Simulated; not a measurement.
Data:

```yaml
crystal:
  lattice:
    - [0.00000, 2.13146, 2.21064]
    - [2.13146, 0.00000, 2.21064]
    - [2.13146, 2.13146, 0.00000]
  atoms:
    - { symbol: Si, position: [0.00000, 0.00000, 0.00000] }
    - { symbol: C, position: [0.25000, 0.25000, 0.25000] }
```

These are PBE with spin-orbit coupling, rigid bands (plane waves, PAW) values and carry that method's errors. Condition of this run: biaxial stress in (001) of 10 GPa (compression positive) (the target of the relaxation). How the cell was made: cell and atoms relaxed with PBEsol, then loaded as said.

**Question.** Predict the electron conductivity mass (n e² τ/σ) at 300 K, by direction if it differs.

**Answer.** 0.34 (x), 0.34 (y), 0.24 (z) mₑ.

**Question.** What conductivity effective mass do dilute holes have at 300 K?

**Answer.** 0.54 (x), 0.54 (y), 0.72 (z) mₑ.

**Question.** And the band gap?

**Answer.** 1.13 eV at this level; semilocal functionals usually fall short of the measured gap.

Rigid bands, one relaxation time for all states, no polarons. Geometry: cell and atoms relaxed with PBEsol.
